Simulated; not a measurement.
**Fluorite HgF₂**

Computed with PBE (plane waves, PAW).

Run with plane-wave cutoff 500 eV, scalar-relativistic PAW data made under PBE.

Cell: relaxed at this level.

| Quantity | Result |
|---|---|
| surface energy of the (111) face | 0.23 J/m² |

The slab of 18 atoms is relaxed and unreconstructed.

Spin–orbit coupling is not included; it can shift volumes and moduli of such heavy elements.

The computed numbers hold no vibrational or temperature effects.

It cost roughly 4 core-minutes of CPU time.
